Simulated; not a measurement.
# A computed series for InAs: alloy series

Consider InAs in the zinc blende structure (space group F-43m, No. 216; a = 6.186 Å).

The other end (x = 1) is CdAs in the zinc blende structure (space group F-43m, No. 216; a hypothetical phase, not in the database extracts checked): 28.84 Å³/atom, gap zero; this end may not be an ambient phase.

Cd replaces a fraction x of In; each row is one arrangement (x, atoms in the cell, starting space group or random), fully relaxed.

Method: Kohn–Sham DFT with the PBE functional, run with PAW and 420 eV plane waves, no spin-orbit coupling.

Candidates:
(a) x(Cd) = 0.333, 6 atoms, I-4m2
(b) x(Cd) = 0.667, 6 atoms, P3m1
(c) x(Cd) = 0.5, 4 atoms, P-4m2

Base values:

The volume per atom is 29.59 Å³.

### Question
Order them by volume per atom, highest first.

### Answer
(a) x(Cd) = 0.333, 6 atoms, I-4m2 (29.38 Å³), (c) x(Cd) = 0.5, 4 atoms, P-4m2 (29.21 Å³), (b) x(Cd) = 0.667, 6 atoms, P3m1 (29.09 Å³)

These are small ordered cells, not random alloys; other orderings at the same x differ. Whether these cells are dynamically stable was not tested. The final runs are not spin-polarised. An odd electron count without spin: CdIn2As3, CdAs and CdInAs2. A zero or small gap of InAs can be the functional's error rather than a property of the material.
